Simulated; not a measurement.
Consider double-hcp La (four atoms per cell, space group P6_3/mmc, No. 194; a = 3.7856 Å, c = 12.0327 Å).

Calculations: Kohn–Sham DFT with the r2SCAN functional, run with PAW and 500 eV plane waves, no spin-orbit coupling.

For the base:

* **Lattice parameter a**: 3.786 Å

Now apply this change: Sc takes the place of La on all its sites, then cell and atoms are relaxed.

Question: What does the calculation give for the lattice parameter a after the change?

Answer: The lattice parameter a decreases by 0.474 Å, from 3.786 Å to 3.312 Å.

The double-hcp cell is hypothetical for Sc, which is hcp at ambient conditions. Stability against distortions was not tested. All final runs are without spin polarisation.
